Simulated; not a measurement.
Worked example: self-consistent single point of the (001) slab of VSe2 (cut from a parent of space group no. 164; 6 atoms in the cell) in the unnamed code.

Level of theory: LDA (PW92), default PAW files made with PBE (plane waves; the unnamed code).

```
CELL_PARAMETERS angstrom
      3.40918     0.00000     0.00000
     -1.70459     2.95243     0.00000
      0.00000     0.00000    23.36660
ATOMIC_POSITIONS crystal
  V  0.00000 0.00000 0.36481
  Se 0.66667 0.33333 0.29957
  Se 0.33333 0.66667 0.43005
  V  0.00000 0.00000 0.63519
  Se 0.66667 0.33333 0.56995
  Se 0.33333 0.66667 0.70043
```
Moments meant for the start (each program seeds them in its own way; μB, in the order of the atoms V Se Se V Se Se): 2.0 0.0 0.0 2.0 0.0 0.0.

Reference input (self-consistent single point, DFT, LDA (PW92), plane waves, default PAW files made with PBE): basis.ecutwfc = 420 eV; kpoints.mp_grid.grid = 6 6 1; hamiltonian.xc = lda; hamiltonian.pseudopotentials = {kind: paw} (the program's default PAW files); magnetization.spin_polarized = true; scf.occupations.method = gaussian; scf.occupations.width = 0.1 eV. This run's input differs from it in these lines:

Unnamed-code input:
```diff
@@ -17,3 +17,3 @@
   mp_grid:
-    grid: [6, 6, 1]
+    grid: [11, 11, 1]
 hamiltonian:
```

Log, with long lists cut:

```
SCF iter   1: F=—  HF=-27259.890296 eV  |F-HF|=—  |Δ(HF+E_count)|=         —  Δρ=5.17e-2 (↑5.17e-2 ↓2.54e-2)  dr2=3.62e0  dr2_m=2.82e0  M=0.994 μB ∫|m|=1.247 μB  β_m=0.30  ethr=3.10e-3  ⟨swp⟩=8.5  Hψ=7424  notcnv=0
Mixer restart at iter 1: flushing history
all-band conjugate gradients solve this SCF's bands
preconditioner: auto → LDOS
spin=Collinear: LDOS preconditioning applied to the charge; magnetization (m = ρ↑ − ρ↓) channel mixes plain (no charge-response kernel on spin).
   [... lines left out ...]
iter 11 did not close the SCF: its close was put off for the exchange–correlation potential of the local minority spin (scf_convergence_deferred on its …
SCF iter  11: F=-27257.834097 eV  HF=-27257.834097 eV  |F-HF|=1.48e-9  |Δ(HF+E_count)|=   1.29e-9  Δρ=2.72e-7 (↑2.44e-7 ↓2.72e-7)  dr2=1.68e-9  dr2_m=2.56e-11  M=1.064 μB ∫|m|=1.360 μB  β_m=0.76  ethr=3.46e-12  ⟨swp⟩=10.7  Hψ=7670  notcnv=0
SCF iter  12: F=-27257.834097 eV  HF=-27257.834097 eV  |F-HF|=0.00e0  |Δ(HF+E_count)|=   2.40e-9  Δρ=5.41e-8 (↑5.41e-8 ↓5.36e-8)  dr2=2.47e-11  dr2_m=2.88e-12  M=1.064 μB ∫|m|=1.360 μB  ethr=1.86e-12  ⟨swp⟩=1.4  Hψ=4362  notcnv=0
SCF 1 converged in 12 iterations: F = -27257.834097 eV  dr2 = 2.47e-11
Magnetization: 1.0640 μB (45.5320 up, 44.4680 down)
Absolute magnetization: 1.3547 μB (∫|ρ↑−ρ↓|, with the PAW one-centre terms)
Spin contamination: 0.0239 ħ² per cell (⟨S²⟩ above its minimum at these occupations)
Per-site moments (μB) at R_I (Å): [(0.5047352039652849, 1.0269218790811814), (-0.024972221261615506, 1.0269218790811814), (-0.02276922881585864, 1.0269454862582073), (0.5047352039652848, 1.026921879081181), (-0.022769228815858904, [...]
Free energy (F): -27257.834097 eV
Internal energy: -27257.811933 eV  (E = F + TS)
E sigma→0 (E₀):  -27257.823015 eV
Entropy (-TS):   -0.022164 eV (-3.694 meV/atom)
Fermi energy:    2.686845 eV
--- Forces (eV/Å), atoms counted from 1 ---
  atom   1  V      0.00000000    -0.00000000     0.07994213
   [... lines left out ...]
  atom   6  Se    -0.00000000     0.00000000    -0.27518024
--- Stress (GPa, compression-positive) ---
       -4.367141       0.000000       0.000000
        0.000000      -4.367141       0.000000
       -0.000000       0.000000      -1.633409
  P = ⅓ Tr σ = -3.4559 GPa (-34.559 kbar)
  The stress holds the Pulay correction. Without it, at fixed plane waves, as pw.x and ABINIT print it: P = -3.4770 GPa
```

The run converged in 12 iterations. 

The starting cell comes from a database of computed structures (which also holds hypothetical and non-ambient phases and stackings), without a prior relaxation at this level. The slab is cut from that crystal, and its faces are unrelaxed. Its lattice was rescaled by up to half a per cent. The magnetic order is the one reached from the typed start; others were not searched systematically.

These are the values that this program gave, and no reference: magnetic slabs can end in a higher state.

Cost on one core of a shared machine: roughly 40 s.
